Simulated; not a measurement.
The parent structure is CsPbBr3 in the cubic perovskite structure (space group Pm-3m, No. 221; a = 6.0028 Å). Axes: x, y, z lie along the cube axes.

Level of theory: PBE (PAW, without spin-orbit coupling).

Modification: biaxial strain −0.60 %, plane normal [001], relaxed out of plane (Cartesian); in-plane vectors clamped, the third vector and the atoms free.

Problem. How does this affect the energy relative to the base?

Solution. The energy goes up by 0.5 meV/atom.

Problem. Estimate the effect on the in-plane stress.

Solution. The mean in-plane stress (compression positive) is +0.3 GPa.

Stability against distortions was not tested. Many cubic perovskites are stable only at high temperature; tilts and polar distortions were not tested. This is not the structure that CsPbBr3 has at room temperature and ambient pressure.
